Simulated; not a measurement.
PbI2 (R-3m, No. 166, 6 atoms in the cell; start mp-540789) was calculated with PBE (PAW).

Settings: plane-wave cutoff 500 eV, 10×10×10 k mesh, Fermi–Dirac smearing 0.05 eV, scalar-relativistic PAW data made under PBE.

Cell (relaxed at this level):

```cif
data_I12Pb6
_chemical_formula_sum 'Pb6 I12'
_space_group_name_H-M_alt 'R-3m :H'
_space_group_IT_number 166
_space_group_name_Hall '-R 3 2"'
_cell_length_a 4.67464
_cell_length_b 4.67464
_cell_length_c 46.98020
_cell_angle_alpha 90.000
_cell_angle_beta 90.000
_cell_angle_gamma 120.000
loop_
_atom_site_label
_atom_site_type_symbol
_atom_site_symmetry_multiplicity
_atom_site_Wyckoff_symbol
_atom_site_fract_x
_atom_site_fract_y
_atom_site_fract_z
_atom_site_occupancy
Pb1 Pb 3 a 0.00000 0.00000 0.00000 1
Pb2 Pb 3 b 0.00000 0.00000 0.50000 1
I1 I 6 c 0.00000 0.00000 0.12711 1
I2 I 6 c 0.00000 0.00000 0.29377 1
```
(The calculation used a cell of 6 atoms; values per cell refer to that cell.)

Task: Estimate the band gap that the calculation returns.

Result: 
- band gap: 2.45 eV (on the SCF k mesh)

Note: the relaxation could not lower the start's symmetry, so the cell can be a saddle point above a distorted one; the cell has widely spaced layers and the level no dispersion term, so their spacing and the moduli can rest on weak binding.

Spin–orbit coupling is not included; with these elements it can move the gap by several tenths of an eV or more.

Static lattice: no zero-point or thermal effects.

A start named mp-… is a Materials Project structure, which need not be a measured phase.

The program is an electronic-structure code.
